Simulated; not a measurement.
## (ZnS)14/(CdS)6 wurtzite (0001) superlattice on ZnS (ZnS held in this type, which need not be the stable form)

A (0001) superlattice of 14 layers of ZnS and 6 of CdS (both in the wurtzite type), in-plane lattice that of ZnS; the cell holds Zn14S20Cd6 (ZnS held in this type, which need not be the stable form). Offsets are the edge of CdS less that of ZnS.

Values marked by level come from PBE (plane waves to 420 eV, PAW); r2SCAN (plane waves to 500 eV, PAW); HSE06 (plane waves to 420 eV, PAW); HSE06 with spin-orbit coupling (plane waves to 420 eV, PAW). Geometries and values that name no level are of the first. Values not marked SOC have no spin–orbit coupling; PBE gaps are too small against experiment. Its k-point mesh 9×9×1, Fermi–Dirac width 0.01 eV. HSE06 ran on meshes of its own (6×6×1, 6×6×3); its edges and gaps are taken over the mesh and over extra points off it, mostly where PBE has its edges.

- period: 66.11 Å
- in-plane lattice vector: 3.845 Å
- strain of bulk CdS held on this lattice, in plane and along the normal: -8.37 %, then +7.21 %
- PBE gap of the superlattice over the mesh and listed points off it: 0.36 eV
- slope of the mean potential energy in ZnS: +2.9 MV/cm × e
- slope of the mean potential energy in CdS: -5.7 MV/cm × e
- HSE06 gap of the superlattice over the mesh and listed points off it: 1.15 eV
- r2SCAN gap of the superlattice over the mesh and listed points off it: 0.63 eV
- HSE06+SOC gap of the superlattice over the mesh and listed points off it: 1.12 eV
- valence offset, CdS less ZnS (PBE): +0.37 eV
- conduction offset, CdS less ZnS (PBE): -1.08 eV
- valence offset, CdS less ZnS (HSE06 edges on the PBE line-up): +0.46 eV
- conduction offset, CdS less ZnS (HSE06 edges on the PBE line-up): -1.22 eV

```xyz
40
Lattice="3.8449 0.0000 0.0000 -1.9225 3.3298 0.0000 0.0000 0.0000 66.1130" Properties=species:S:1:pos:R:3 pbc="T T T"
Zn     0.0000     2.2199     0.0576
S      0.0000     2.2199     2.4092
Zn     1.9225     1.1099     3.2104
S      1.9225     1.1099     5.5619
Zn     0.0000     2.2199     6.3640
S      0.0000     2.2199     8.7155
Zn     1.9225     1.1099     9.5177
S      1.9225     1.1099    11.8694
Zn     0.0000     2.2199    12.6716
S      0.0000     2.2199    15.0235
Zn     1.9225     1.1099    15.8258
S      1.9225     1.1099    18.1776
Zn     0.0000     2.2199    18.9800
S      0.0000     2.2199    21.3319
Zn     1.9225     1.1099    22.1342
S      1.9225     1.1099    24.4861
Zn     0.0000     2.2199    25.2884
S      0.0000     2.2199    27.6402
Zn     1.9225     1.1099    28.4424
S      1.9225     1.1099    30.7941
Zn     0.0000     2.2199    31.5963
S      0.0000     2.2199    33.9479
Zn     1.9225     1.1099    34.7499
S      1.9225     1.1099    37.1013
Zn     0.0000     2.2199    37.9037
S      0.0000     2.2199    40.2551
Zn     1.9225     1.1099    41.0505
S      1.9225     1.1099    43.3893
Cd     0.0000     2.2199    44.5197
S      0.0000     2.2199    47.0436
Cd     1.9225     1.1099    48.1807
S      1.9225     1.1099    50.7048
Cd     0.0000     2.2199    51.8418
S      0.0000     2.2199    54.3660
Cd     1.9225     1.1099    55.5029
S      1.9225     1.1099    58.0272
Cd     0.0000     2.2199    59.1640
S      0.0000     2.2199    61.6885
Cd     1.9225     1.1099    62.8273
S      1.9225     1.1099    65.3657
```
